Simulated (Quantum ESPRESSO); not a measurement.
## Convergence test for Mg9Sn5 (R3, 28 atoms in the cell)

Mg9Sn5 is taken in the trigonal space group R3, hexagonal axes (No. 146), Pearson symbol hR28. Cell: a = b = 13.3012 Å, c = 13.4264 Å, α = β = 90.00°, γ = 120.00°. Mg1 on 9b sees 4 Sn at 2.892–3.013 Å and 8 Mg at 3.351–3.607 Å. Mg2 on 9b has 4 Sn at 2.892–3.004 Å and 8 Mg at 3.345–3.608 Å. Mg3 on 9b has 5 Sn at 3.008–3.094 Å and 8 Mg at 3.411–3.607 Å. Mg4 on 9b is surrounded by 5 Sn at 3.007–3.087 Å and 8 Mg at 3.412–3.608 Å. Mg5 on 9b is coordinated by 4 Sn at 2.887–3.015 Å and 8 Mg at 3.288–3.611 Å. Mg6 on 9b sees 4 Sn at 2.888–3.027 Å and 8 Mg at 3.288–3.611 Å. Sn1 on 3a is coordinated by 3 Mg at 2.888 Å and 3 Mg at 3.073 Å and 1 Sn at 3.171 Å and 1 Sn at 3.547 Å. Sn2 on 3a sees 3 Mg at 2.887 Å and 3 Mg at 3.094 Å and 1 Sn at 3.171 Å and 1 Sn at 3.547 Å. 4 further independent sites are not listed. (Neighbours: up to the widest gap in distance over summed covalent radii, below 1.35, at either atom.)
(The calculation used a cell of 28 atoms; values per cell refer to that cell.)

Method: PBEsol, GBRV 1.5 ultrasoft (PBESOL) pseudopotentials (plane waves; Quantum ESPRESSO 7.5).

The starting cell comes from a database of computed structures (which also holds hypothetical and non-ambient phases and stackings), without a prior relaxation at this level.

Held fixed: occupations = smearing; smearing = fd; degauss = 0.0073499 Ry; potentials = {Mg: mg_pbesol_v1.4.uspp.F.UPF, Sn: sn_pbesol_v1.4.uspp.F.UPF}; K_POINTS = automatic 2 2 2 1 1 1; conv_thr = 1e-11 Ry; mixing_beta = 0.3. Moved along with it: ecutrho.

ΔF is the free energy per atom less that of the last row (40 Ry).

```
ecutwfc  ΔF (meV/atom)  pressure (GPa)  largest force (eV/Å)  plane waves  iterations
-------  -------------  --------------  --------------------  -----------  ----------
16 Ry          16473.1         -358.13                 0.254         4997          20
20 Ry           4907.5         -126.95                 0.066         7002          17
24 Ry           1530.1          -49.65                 0.096         9204          17
28 Ry            425.0          -19.99                 0.081        11607          17
32 Ry                ?           -7.31                 0.082        14141          16
36 Ry                ?           -2.41                 0.083        16888          17
40 Ry             0.00           -1.62                 0.083        19781          16
```

Fill in the missing entries.


- 32 Ry, ΔF (meV/atom): 82.2
- 36 Ry, ΔF (meV/atom): 5.3
